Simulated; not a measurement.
Bare Os wire along [11-20], 7 atoms a period

These are PBE (plane waves to 420 eV, PAW) values and carry that method's errors. Mesh 1×1×22. No spin polarisation, so a magnetic state wasn't tested. One-dimensional cell, images about 11 Å apart. An idealised model, cut from the bulk lattice. It keeps the symmetry and period of its start, so it need not be a minimum against all distortions. Values not marked SOC lack spin–orbit coupling. Buckling under compression is shut out by symmetry and the short period.

| Quantity | Value |
|---|---|
| period along the axis (7 atoms) | 2.641 Å |
| largest distance between nuclei across the axis | 4.74 Å |
| energy over the bulk Os | +1870 meV/atom |
| PBE gap | none (under 0.01 eV) |
| crossings of the Fermi level between Γ and the zone edge (49 points) | 6, each for both spins (ideal conductance 6 × 2e²/h) |
| work function (PBE) | 4.87 eV |
| axial stiffness dF/dε | 266 nN |

```xyz
7
Lattice="16.0000 0.0000 0.0000 0.0000 15.5000 0.0000 0.0000 0.0000 2.6413" Properties=species:S:1:pos:R:3 pbc="T T T"
Os     5.7589     7.7500     1.3206
Os     7.2379     5.6552     1.3206
Os     7.2379     9.8448     1.3206
Os     8.0422     7.7500     0.0000
Os     9.4757     5.6630     0.0000
Os     9.4757     9.8370     0.0000
Os    10.3595     7.7500     1.3206
```
